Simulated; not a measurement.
Input and output of a self-consistent single point for GeTe (R3m, 2 atoms in the cell) (unnamed code).

Level of theory: PBE, PAW files (plane waves; the unnamed code).

The change in words: 1 x 1 x 1 supercell, one Ge atom moved by 0.02 angstrom along z; scf.occupations.method: fixed → fermi_dirac; scf.occupations.width: default → 0.05 eV. Reference geometry:
```
CELL_PARAMETERS angstrom
      2.10078     1.21288     3.69006
     -2.10078     1.21288     3.69006
      0.00000    -2.42577     3.69006
ATOMIC_POSITIONS crystal
  Ge 0.99223 0.99223 0.99223
  Te 0.52878 0.52878 0.52878
```

Reference input (self-consistent single point, DFT, PBE, plane waves, PAW files): basis.ecutwfc = 420 eV; kpoints.mp_grid.grid = 7 7 7; hamiltonian.xc = pbe; hamiltonian.pseudopotentials = {kind: paw} (the program's default PAW files); scf.occupations.method = fixed. This run's input differs from it in these lines:

```diff
@@ -6,3 +6,3 @@
   atoms:
-    - { symbol: Ge, position_ang: [0.000000, -0.000001, 10.984177] }
+    - { symbol: Ge, position_ang: [-0.000000, -0.000001, 11.004180] }
     - { symbol: Te, position_ang: [-0.000000, -0.000001, 5.853663] }
@@ -20,3 +20,4 @@
   occupations:
-    method: fixed
+    method: fermi_dirac
+    width: 0.05
 output:
```

The program printed (abridged):

```
SCF iter   1: F=—  HF=-11275.227232 eV  |F-HF|=—  |Δ(HF+E_count)|=         —  Δρ=1.46e-2  dr2=8.63e-2  ethr=3.10e-3  ⟨swp⟩=6.9  Hψ=4633  notcnv=0
all-band conjugate gradients solve this SCF's bands
preconditioner: auto → none
SCF iter   2: F=—  HF=-11275.229692 eV  |F-HF|=—  |Δ(HF+E_count)|=   2.46e-3  Δρ=7.13e-3  dr2=1.90e-2  ethr=2.88e-4  ⟨swp⟩=2.0  Hψ=1378  notcnv=0
SCF iter   3: F=—  HF=-11275.233331 eV  |F-HF|=—  |Δ(HF+E_count)|=   3.64e-3  Δρ=9.06e-4  dr2=3.66e-4  ethr=6.34e-5  ⟨swp⟩=2.7  Hψ=1193  notcnv=0
SCF iter   4: F=—  HF=-11275.233268 eV  |F-HF|=—  |Δ(HF+E_count)|=   6.28e-5  Δρ=2.21e-4  dr2=2.79e-5  ethr=1.22e-6  ⟨swp⟩=2.9  Hψ=1668  notcnv=0
SCF iter   5: F=—  HF=-11275.233263 eV  |F-HF|=—  |Δ(HF+E_count)|=   4.89e-6  Δρ=6.59e-5  dr2=2.16e-6  ethr=9.30e-8  ⟨swp⟩=2.0  Hψ=1276  notcnv=0
SCF iter   6: F=-11275.233262 eV  HF=-11275.233262 eV  |F-HF|=6.87e-8  |Δ(HF+E_count)|=   9.29e-7  Δρ=1.32e-5  dr2=5.80e-8  ethr=3.33e-10  ⟨swp⟩=4.9  Hψ=4589  notcnv=0
SCF 1 converged in 6 iterations: F = -11275.233262 eV  dr2 = 5.80e-8
Free energy (F): -11275.233262 eV
Internal energy: -11275.233241 eV  (E = F + TS)
E sigma→0 (E₀):  -11275.233252 eV
Entropy (-TS):   -0.000022 eV (-0.011 meV/atom)
Fermi energy:    8.932719 eV
--- Forces (eV/Å), atoms counted from 1 ---
  atom   1  Ge    -0.00000000    -0.00000000     0.05912001
  atom   2  Te     0.00000000     0.00000000    -0.05910304
--- Stress (GPa, compression-positive) ---
        0.521088       0.000000       0.000000
       -0.000000       0.521088       0.000000
        0.000000       0.000000       0.012452
  P = ⅓ Tr σ = 0.3515 GPa (3.515 kbar)
  The stress holds the Pulay correction. Without it, at fixed plane waves, as pw.x and ABINIT print it: P = 0.3278 GPa
```

The run converged in 6 iterations. Against the reference run the free energy is nearly the same (within 1 meV/atom), the pressure goes from 0.57 to 0.35 GPa, the largest force goes from 0.139 to 0.059 eV/Å and the gap on the mesh moves little (0.733 to 0.730 eV).

The starting cell comes from a database of computed structures (which also holds hypothetical and non-ambient phases and stackings), without a prior relaxation at this level. Its lattice was rescaled by up to half a per cent. For this run, on top of that: 1 x 1 x 1 supercell, one Ge atom moved by 0.02 angstrom along z. Spin-orbit coupling is off. The unnamed code's pressure includes its estimate of the finite-basis (Pulay) stress.

Keys are those of the unnamed code.
